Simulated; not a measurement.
Seebeck coefficient (μV/K, mean over directions) of n-type BAs (F-43m) against carrier density, PBEsol, rigid bands. Computed gap 1.08 eV; densities at which minority carriers matter at this gap, or further valleys turn the trend, are left out. Conductivity mass 0.30 mₑ (harmonic mean over directions), N_c = 3.4e19 cm⁻³ at 300 K.

| electron density | 300 K | 500 K | 800 K |
|---|---|---|---|
| 1e18 cm⁻³ | ? | -585 | -651 |
| 3e18 cm⁻³ | ? | -491 | -557 |
| 1e19 cm⁻³ | -322 | -388 | -453 |
| 3e19 cm⁻³ | -232 | -295 | -360 |
| 1e20 cm⁻³ | -142 | -199 | -260 |
| 3e20 cm⁻³ | -79 | -123 | -177 |
| 1e21 cm⁻³ | -41 | -69 | -107 |

Task: Complete the blanks.

Result: 
- 1e18 cm⁻³, 300 K: -518
- 3e18 cm⁻³, 300 K: -424

Rigid bands with a gap fixed in temperature, one relaxation time for all states, no polarons or phonon drag, and whether or not such doping can be reached. Spin-orbit coupling is left out.
